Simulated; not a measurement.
## How the smallest direct gap on the k points sampled of BaO2 (I4/mmm, No. 139) moves with the method

No measured value is used here.

```json
[
 {"level (code)": "PBEsol", "value (eV)": "2.13"},
 {"level (code)": "PBEsol+SOC", "value (eV)": "2.12"},
 {"level (code)": "B3LYP (VWN-RPA form)", "value (eV)": "4.31"},
 {"level (code)": "G0W0@HSE06", "value (eV)": "?"},
 {"level (code)": "G0W0@PBEsol", "value (eV)": "4.54"}
]
```

### Question
Some entries are withheld; supply them.

### Answer

- G0W0@HSE06, value (eV): 5.21

Computed values are for a static lattice. Levels without +SOC have no spin–orbit coupling; where heavier elements are present it shifts gaps, mostly down, and can invert bands.  G0W0@HSE06: GW on a hybrid start was not checked against another program. Values are at the measured cell. Cutoffs and k meshes differ between the levels. The program's density-functional and Hartree–Fock values are scalar-relativistic unless marked +SOC, with PAW data made under PBE.
